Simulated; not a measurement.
Surface energy of the (210) surface of fcc Ir in its 1x1 cell, outermost plane spacing 0.87 Å in the ideal cut, worked from total energies, which count from the potentials' own zero.

Level of theory: PBE (plane waves to 420 eV, PAW).

Set-up: 13 atoms, 10.4 Å thick at the start (thin: gaps and levels are the slab's own); mesh 11x9x1; 0.1 eV smearing; dipole correction on; all atoms relaxed; held to the part of the start's symmetry that mesh and held atoms allow; no spin, no spin-orbit, no U.

```
quantity                                              value
------------------------------------------  ---------------
slab, Ir13                                  -155152.6239 eV
bulk cell, Ir, on the slab's in-plane mesh   -11935.3087 eV
area of one face                                  16.753 Å²
```

Problem. What surface energy follows, as the mean over the slab's two faces?

Solution. the slab holds N = 13 bulk cells, so E(slab) − N·E(bulk) = 6.389 eV. Divided by 2A = 33.51 Å² this is 190.7 meV/Å², and with 1 eV/Å² = 16.02 J/m², γ = 3.06 J/m².
